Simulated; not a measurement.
Starting structure for the (111)A surface of zinc-blende AlP, Al-terminated, ideal Al-terminated 1x1 (bottom of the slab: 3 H on 4 bottom sites).

```xyz
43
Lattice="7.7899 0.0000 0.0000 -3.8949 6.7462 0.0000 0.0000 0.0000 31.0000" Properties=species:S:1:pos:R:3 pbc="T T T"
P      0.0000     0.0000     9.4621
P      3.8949     0.0000     9.4621
P     -1.9475     3.3731     9.4621
P      1.9475     3.3731     9.4621
Al     1.9475     1.1244    10.2571
Al     5.8424     1.1244    10.2571
Al     0.0000     4.4975    10.2571
Al     3.8949     4.4975    10.2571
P      1.9475     1.1244    12.6423
P      5.8424     1.1244    12.6423
P      0.0000     4.4975    12.6423
P      3.8949     4.4975    12.6423
Al     0.0000     2.2487    13.4373
Al     3.8949     2.2487    13.4373
Al    -1.9475     5.6219    13.4373
Al     1.9475     5.6219    13.4373
P      0.0000     2.2487    15.8225
P      3.8949     2.2487    15.8225
P     -1.9475     5.6219    15.8225
P      1.9475     5.6219    15.8225
Al     0.0000     0.0000    16.6175
Al     3.8949     0.0000    16.6175
Al    -1.9475     3.3731    16.6175
Al     1.9475     3.3731    16.6175
P      0.0000     0.0000    19.0027
P      3.8949     0.0000    19.0027
P     -1.9475     3.3731    19.0027
P      1.9475     3.3731    19.0027
Al     1.9475     1.1244    19.7977
Al     5.8424     1.1244    19.7977
Al     0.0000     4.4975    19.7977
Al     3.8949     4.4975    19.7977
P      1.9475     1.1244    22.1829
P      5.8424     1.1244    22.1829
P      0.0000     4.4975    22.1829
P      3.8949     4.4975    22.1829
Al     0.0000     2.2487    22.9779
Al     3.8949     2.2487    22.9779
Al    -1.9475     5.6219    22.9779
Al     1.9475     5.6219    22.9779
H      0.0000     0.0000     8.0221
H      3.8949     0.0000     8.0221
H     -1.9475     3.3731     8.0221
```

All values below come from PBE (plane waves to 420 eV, PAW).

Model: 43-atom slab, 15.0 Å thick at the start with caps and adatoms, 3x3x1 mesh, Fermi-Dirac 0.025 eV, dipole correction, 8 atoms held, the rest relaxed; start symmetry kept, larger cells not searched; spin-polarised, no spin-orbit, no U. Held atoms (counted from 1): 9, 10, 11, 12, 13, 14, 15, 16.

Task: Which atoms move most when this structure relaxes, how far, and what energy is gained?

Result: the energy falls by 0.79 eV; like top atoms buckled by 0.7 Å. The four top Al atoms start almost alike, so which of them sinks isn't unique; here it is Al37, which was given a starting moment of 1 μB. The relaxed slab is magnetic, with 2.9 μB a cell, and the energy and moves hold for this spin state. It is one candidate, not shown to be the stable structure of the face. Moves over a fifth of the largest (Å, atoms counted from 1):

```csv
atom,Δx,Δy,Δz
Al37,0.00,0.00,-0.65
P4,0.00,0.00,-0.28
Al5,0.00,0.16,-0.01
Al7,0.14,-0.08,-0.01
Al8,-0.14,-0.08,-0.01
H41,-0.02,0.01,0.15
H42,0.02,0.01,0.15
H43,0.00,-0.03,0.15
P1,0.02,-0.01,0.13
P2,-0.02,-0.01,0.13
P3,0.00,0.03,0.13
```

Path of the relaxation:

```json
[
 {"step": "1", "E − E_final (eV)": "0.786"},
 {"step": "3", "E − E_final (eV)": "0.305"},
 {"step": "5", "E − E_final (eV)": "0.304"},
 {"step": "8", "E − E_final (eV)": "0.254"},
 {"step": "10", "E − E_final (eV)": "0.131"},
 {"step": "12", "E − E_final (eV)": "0.019"},
 {"step": "14", "E − E_final (eV)": "0.001"},
 {"step": "16", "E − E_final (eV)": "0.000"}
]
```
